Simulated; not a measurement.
Consider a (11-20) superlattice of 7 layers of CdO and 7 of ZnS (both in the wurtzite type), in-plane lattice that of CdO; the cell holds Cd14O14Zn14S14 (CdO and ZnS held in this type, which need not be the stable form).

Methods: PBE (plane waves to 420 eV, PAW); HSE06 (plane waves to 420 eV, PAW). Geometries and values that name no level are of the first. Spin–orbit coupling is left out; PBE gaps are too small against experiment. Its k-point mesh 5×5×1, Fermi–Dirac width 0.01 eV. HSE06 ran on meshes of its own (3×3×1); its edges and gaps are taken over the mesh and over extra points off it, mostly where PBE has its edges.

Problem. Predict its period and gap.

Solution. 
- period = 27.07 Å
- in-plane lattice vector = 6.357 Å
- strain of bulk ZnS held on this lattice, in plane and along the normal = -4.55 and -8.07 %, then +6.40 %
- PBE gap of the superlattice over the mesh and listed points off it = under 0.05 eV, a closing that PBE's small gaps can cause
- HSE06 gap of the superlattice over the mesh and listed points off it = 0.37 eV
